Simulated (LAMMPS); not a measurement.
Liquid films of Cu with 75 % of Cu sites Ni at 1960 K.

The levels:
- EAM-type CuNi.eam.alloy: classical MD, pair style eam/alloy, file CuNi.eam.alloy (LAMMPS); Onat and Durukanoglu, J Phys Cond Matt, 26, 035404 (2014)
- EAM-type smf7: classical MD, pair style eam, the elements' _smf7.eam files (smf7) (LAMMPS); Foiles, Phys Rev B 32, 7685 (1985)
- EAM-type universal-3 set of Foiles, Baskes and Daw: classical MD, pair style eam, the elements' _u3.eam files (universal-3 set of Foiles, Baskes and Daw) (LAMMPS); Foiles et al, Phys Rev B, 33, 7983 (1986)

| potential | surface tension | excess energy | rough cost (ms per atom and simulated ps) |
|---|---|---|---|
| EAM-type CuNi.eam.alloy | 2.18 ± 0.03 N/m | 2.3 J/m² | 1 to 3 |
| EAM-type smf7 | 0.72 ± 0.04 N/m | 1.0 J/m² | 0.3 to 1 |
| EAM-type universal-3 set of Foiles, Baskes and Daw | 0.80 ± 0.03 N/m | 1.2 J/m² | 1 to 3 |

Costs are rough: whole-run CPU time with set-up and analysis, from shared machines, in bands a factor of about three wide.

Errors shown are sampling errors alone.
